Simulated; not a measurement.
Take SnSe in the GeS type structure (space group Pnma, No. 62; a = 11.5358 Å, b = 4.1209 Å, c = 4.5782 Å; layered, stacked along the Cartesian x axis) as the base. Axes: x, y, z lie along a, b, c of the conventional cell.

All numbers come from r2SCAN+rVV10 (PAW, spin-orbit coupling left out).

Base values:

| Item | Value |
|---|---|
| Band gap | 0.89 eV |
| Smallest direct gap | 1.18 eV |
| Gap character | indirect, k = (0, 0, 0.429) in the run's primitive reciprocal basis → Y–Γ (33 % along) |

Now apply this change: uniaxial strain ε_yy = +2.23 %, all other strain components held at zero; the atoms relax in the strained cell.

**Question.** What happens to the band gap, smallest direct gap, largest internal atomic displacement and gap character?

**Answer.** The band gap goes up by 0.15 eV, from 0.89 eV to 1.04 eV; the smallest direct gap rises by 0.08 eV to 1.26 eV; the largest internal atomic displacement comes out as 0.022 Å; the gap character changes from indirect, k = (0, 0, 0.429) in the run's primitive reciprocal basis → Y–Γ (33 % along) to indirect, Γ–Z (60 % along) → Y–Γ (33 % along).

No phonon test of stability was made.
